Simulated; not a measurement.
Consider the following.

```
CELL_PARAMETERS angstrom
      3.66845     0.00000     0.05686
     -1.83422     3.17697    -0.02843
      0.18058     0.00000    11.65022
ATOMIC_POSITIONS crystal
  Sn 0.33519 0.67082 0.62508
  Sn 0.66437 0.32918 0.12508
  S  0.65794 0.33736 0.75192
  S  0.32058 0.66264 0.25192
  S  0.00882 0.99571 0.99800
  S  0.01310 0.00429 0.49800
```

No spin polarisation.

Level of theory: PBE-D3(BJ) (plane waves to 420 eV, PAW, no SOC), earlier PAW set. k-mesh 10×10×3 (Γ-centred); smearing 0.05 eV (Fermi–Dirac).

What is the computed pressure (mean of the normal stresses, compression positive)?

0.03 GPa.

Predict the space group.

Cc (No. 9).

The cells carry an imposed strain or load. Stability against distortions was not tested. The cell was made from SnS$_{2}$ (space group P6_3mc, No. 186; a cell from a computed database, its experimental status unchecked; layered, stacked along the Cartesian z axis) by this change: tensor shear ε_xz = +1.55 %.

The program is a code for electronic structure.
